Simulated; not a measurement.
**MgO (P6₃mc, No. 186; start mp-549706; another space group than a measured phase of this formula): band gap by level of theory**

No measured value is used here.

```
level (code)                     value (eV)
--------------------  ---------------------
LDA                  3.37 (direct)
PBEsol               3.36 (direct)
r²SCAN                  (withheld)
HSE06                   (withheld)
PBE0                 5.80 (direct)
r²SCAN0              6.23 (direct)
G0W0@PBEsol  5.99 ± 0.007 (direct)
```

**Question.** Some entries are withheld; supply them.

**Answer.** 
- r²SCAN, value (eV): 4.16 (direct)
- HSE06, value (eV): 5.09 (direct)

Computed values are for a static lattice.  A ± on a computed value is a rough bar: the spread of its extrapolation, a floor set from checks against published values, or a statistical error. HSE06, PBE0, r²SCAN0: the gap is read on the k mesh or supercell of the run alone and can be too large. Values are at the PBEsol cell. Cutoffs and k meshes differ between the levels. The program's density-functional and Hartree–Fock values are scalar-relativistic unless marked +SOC, with PAW data made under PBE.

A start named mp-… is a Materials Project structure, which can be a computed phase never made.
